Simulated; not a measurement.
Step 1 of the relaxation of Al vacancy + Pt on the Al site in fcc Al, charge 0: positions (Å) and forces (eV/Å). Calculation: PBE, PAW (plane waves to 420 eV). 4×4×4 shifted k-points, no spin polarisation. The relaxation began from host sites. No random moves were made, so the site's symmetry is held.

```
107
Lattice="12.1259 0.0000 0.0000 0.0000 12.1259 0.0000 0.0000 0.0000 12.1259" Properties=species:S:1:pos:R:3:forces:R:3 pbc="T T T"
Pt     0.0000     2.0210     2.0210    0.0000    0.2072    0.2072
Al     2.0210     0.0000     2.0210   -0.4561    0.2240   -0.2073
Al     2.0210     2.0210     0.0000   -0.4561   -0.2073    0.2240
Al     0.0000     0.0000     4.0420    0.0000    0.2059   -0.2585
Al     0.0000     2.0210     6.0629    0.0000    0.0030    0.0644
Al     2.0210     0.0000     6.0629   -0.0234    0.0334   -0.0558
Al     2.0210     2.0210     4.0420   -0.1890   -0.0054   -0.2127
Al     0.0000     0.0000     8.0839    0.0000    0.0032    0.0163
Al     0.0000     2.0210    10.1049    0.0000   -0.1505    0.1042
Al     2.0210     0.0000    10.1049   -0.1779    0.0206    0.1885
Al     2.0210     2.0210     8.0839   -0.0050    0.0019   -0.0385
Al     0.0000     4.0420     0.0000    0.0000   -0.2585    0.2059
Al     0.0000     6.0629     2.0210    0.0000    0.0644    0.0030
Al     2.0210     4.0420     2.0210   -0.1890   -0.2127   -0.0054
Al     2.0210     6.0629     0.0000   -0.0234   -0.0558    0.0334
Al     0.0000     4.0420     4.0420    0.0000   -0.2001   -0.2001
Al     0.0000     6.0629     6.0629    0.0000    0.0169    0.0169
Al     2.0210     4.0420     6.0629   -0.0346   -0.0345   -0.0471
Al     2.0210     6.0629     4.0420   -0.0346   -0.0471   -0.0345
Al     0.0000     4.0420     8.0839    0.0000   -0.0367   -0.0006
Al     0.0000     6.0629    10.1049    0.0000    0.0266   -0.0179
Al     2.0210     4.0420    10.1049   -0.0274   -0.0178    0.0564
Al     2.0210     6.0629     8.0839    0.0066    0.0101    0.0055
Al     0.0000     8.0839     0.0000    0.0000    0.0163    0.0032
Al     0.0000    10.1049     2.0210    0.0000    0.1042   -0.1505
Al     2.0210     8.0839     2.0210   -0.0050   -0.0385    0.0019
Al     2.0210    10.1049     0.0000   -0.1779    0.1885    0.0206
Al     0.0000     8.0839     4.0420    0.0000   -0.0006   -0.0367
Al     0.0000    10.1049     6.0629    0.0000   -0.0179    0.0266
Al     2.0210     8.0839     6.0629    0.0066    0.0055    0.0101
Al     2.0210    10.1049     4.0420   -0.0274    0.0564   -0.0178
Al     0.0000     8.0839     8.0839    0.0000    0.0135    0.0135
Al     0.0000    10.1049    10.1049    0.0000    0.1665    0.1665
Al     2.0210     8.0839    10.1049    0.0112   -0.0148   -0.0076
Al     2.0210    10.1049     8.0839    0.0112   -0.0076   -0.0148
Al     4.0420     0.0000     0.0000   -0.0777    0.0273    0.0273
Al     4.0420     2.0210     2.0210    0.0811    0.0105    0.0105
Al     6.0629     0.0000     2.0210    0.0000    0.0134   -0.0028
Al     6.0629     2.0210     0.0000    0.0000   -0.0028    0.0134
Al     4.0420     0.0000     4.0420   -0.0736    0.0346   -0.0497
Al     4.0420     2.0210     6.0629    0.0081   -0.0073    0.0252
Al     6.0629     0.0000     6.0629    0.0000   -0.0144    0.0076
Al     6.0629     2.0210     4.0420    0.0000   -0.0090   -0.0241
Al     4.0420     0.0000     8.0839   -0.0109   -0.0092    0.0247
Al     4.0420     2.0210    10.1049    0.0372    0.0015   -0.0194
Al     6.0629     0.0000    10.1049    0.0000   -0.0082   -0.0193
Al     6.0629     2.0210     8.0839    0.0000   -0.0082    0.0041
Al     4.0420     4.0420     0.0000   -0.0736   -0.0497    0.0346
Al     4.0420     6.0629     2.0210    0.0081    0.0252   -0.0073
Al     6.0629     4.0420     2.0210    0.0000   -0.0241   -0.0090
Al     6.0629     6.0629     0.0000    0.0000    0.0076   -0.0144
Al     4.0420     4.0420     4.0420   -0.0542   -0.0309   -0.0309
Al     4.0420     6.0629     6.0629   -0.0383   -0.0203   -0.0203
Al     6.0629     4.0420     6.0629    0.0000   -0.0103    0.0093
Al     6.0629     6.0629     4.0420    0.0000    0.0093   -0.0103
Al     4.0420     4.0420     8.0839    0.0150    0.0153   -0.0003
Al     4.0420     6.0629    10.1049   -0.0243   -0.0178    0.0244
Al     6.0629     4.0420    10.1049    0.0000    0.0048   -0.0025
Al     6.0629     6.0629     8.0839    0.0000    0.0031    0.0269
Al     4.0420     8.0839     0.0000   -0.0109    0.0247   -0.0092
Al     4.0420    10.1049     2.0210    0.0372   -0.0194    0.0015
Al     6.0629     8.0839     2.0210    0.0000    0.0041   -0.0082
Al     6.0629    10.1049     0.0000    0.0000   -0.0193   -0.0082
Al     4.0420     8.0839     4.0420    0.0150   -0.0003    0.0153
Al     4.0420    10.1049     6.0629   -0.0243    0.0244   -0.0178
Al     6.0629     8.0839     6.0629    0.0000    0.0269    0.0031
Al     6.0629    10.1049     4.0420    0.0000   -0.0025    0.0048
Al     4.0420     8.0839     8.0839    0.0066   -0.0020   -0.0020
Al     4.0420    10.1049    10.1049    0.0078    0.0157    0.0157
Al     6.0629     8.0839    10.1049    0.0000    0.0156    0.0079
Al     6.0629    10.1049     8.0839    0.0000    0.0079    0.0156
Al     8.0839     0.0000     0.0000    0.0777    0.0273    0.0273
Al     8.0839     2.0210     2.0210   -0.0811    0.0105    0.0105
Al    10.1049     0.0000     2.0210    0.4561    0.2240   -0.2073
Al    10.1049     2.0210     0.0000    0.4561   -0.2073    0.2240
Al     8.0839     0.0000     4.0420    0.0736    0.0346   -0.0497
Al     8.0839     2.0210     6.0629   -0.0081   -0.0073    0.0252
Al    10.1049     0.0000     6.0629    0.0234    0.0334   -0.0558
Al    10.1049     2.0210     4.0420    0.1890   -0.0054   -0.2127
Al     8.0839     0.0000     8.0839    0.0109   -0.0092    0.0247
Al     8.0839     2.0210    10.1049   -0.0372    0.0015   -0.0194
Al    10.1049     0.0000    10.1049    0.1779    0.0206    0.1885
Al    10.1049     2.0210     8.0839    0.0050    0.0019   -0.0385
Al     8.0839     4.0420     0.0000    0.0736   -0.0497    0.0346
Al     8.0839     6.0629     2.0210   -0.0081    0.0252   -0.0073
Al    10.1049     4.0420     2.0210    0.1890   -0.2127   -0.0054
Al    10.1049     6.0629     0.0000    0.0234   -0.0558    0.0334
Al     8.0839     4.0420     4.0420    0.0542   -0.0309   -0.0309
Al     8.0839     6.0629     6.0629    0.0383   -0.0203   -0.0203
Al    10.1049     4.0420     6.0629    0.0346   -0.0345   -0.0471
Al    10.1049     6.0629     4.0420    0.0346   -0.0471   -0.0345
Al     8.0839     4.0420     8.0839   -0.0150    0.0153   -0.0003
Al     8.0839     6.0629    10.1049    0.0243   -0.0178    0.0244
Al    10.1049     4.0420    10.1049    0.0274   -0.0178    0.0564
Al    10.1049     6.0629     8.0839   -0.0066    0.0101    0.0055
Al     8.0839     8.0839     0.0000    0.0109    0.0247   -0.0092
Al     8.0839    10.1049     2.0210   -0.0372   -0.0194    0.0015
Al    10.1049     8.0839     2.0210    0.0050   -0.0385    0.0019
Al    10.1049    10.1049     0.0000    0.1779    0.1885    0.0206
Al     8.0839     8.0839     4.0420   -0.0150   -0.0003    0.0153
Al     8.0839    10.1049     6.0629    0.0243    0.0244   -0.0178
Al    10.1049     8.0839     6.0629   -0.0066    0.0055    0.0101
Al    10.1049    10.1049     4.0420    0.0274    0.0564   -0.0178
Al     8.0839     8.0839     8.0839   -0.0066   -0.0020   -0.0020
Al     8.0839    10.1049    10.1049   -0.0078    0.0157    0.0157
Al    10.1049     8.0839    10.1049   -0.0112   -0.0148   -0.0076
Al    10.1049    10.1049     8.0839   -0.0112   -0.0076   -0.0148
```

The cell's energy here lies 0.32 eV above the relaxed end, reached after 5 steps.
